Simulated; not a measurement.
# What ↑↓↑↓ start, q = (0, 1/2, 0), 12 atoms does to LuNi2B2C

The reference is LuNi$_{2}$B$_{2}$C (space group I4/mmm, No. 139; a = 3.426 Å, c = 10.479 Å; non-magnetic; a cell from a computed database, its experimental status unchecked).

Perturbation: the moments start antiparallel in the pattern ↑↓↑↓ in a 12-atom cell (cell doubled with q = (0, 1/2, 0) in the reciprocal basis of the base), and the cell is relaxed again.

All numbers come from PBEsol (PAW; 420 eV plane waves; spin-orbit coupling left out). Settings: 14×14×14 k-points, 0.05 eV Fermi–Dirac smearing, for the changed cell.

| quantity | base | changed | shift |
|---|---|---|---|
| volume per atom | 10.25 Å³ | 10.25 Å³ | 0.00 Å³ |
| lattice parameter a | 3.426 Å | 3.424 Å | -0.002 Å |
| c/a ratio | 3.059 | 3.065 | +0.006 |
| space group (of the atoms, moments ignored) | I4/mmm (No. 139) | I4/mmm (No. 139) | – |
| shortest interatomic distance | 1.489 Å | 1.489 Å | 0.000 Å |
| energy relative to the base (σ→0) (to 0.01 eV only: unlike meshes or grids) | 0.00 eV/atom | 0.00 eV/atom | 0.00 eV/atom |
| band gap | zero | zero | – |

Final structure:

```
CELL_PARAMETERS angstrom
     -1.71199     1.71199     5.24712
      1.71199    -1.71199     5.24712
      1.71199     1.71199    -5.24712
ATOMIC_POSITIONS crystal
  Lu 0.50000 0.50000 0.00000
  Ni 0.75000 0.25000 0.50000
  Ni 0.25000 0.75000 0.50000
  B  0.14184 0.14184 0.00000
  B  0.85816 0.85816 0.00000
  C  0.00000 0.00000 0.00000
```

Cost of the whole job for the changed cell (relaxation, final SCF and bands): very roughly 26 core-minutes.

Whether these cells are dynamically stable was not tested. Seeded moments were not kept for ↑↓↑↓ start, q = (0, 1/2, 0), 12 atoms and the base. All final runs are without spin polarisation. Both cells thus end in the same non-magnetic state, and the small shifts in a and c/a are numerical scatter (unlike k-meshes and leftover stress), not an effect of magnetic order. An odd electron count without spin: LuNi2B2C.
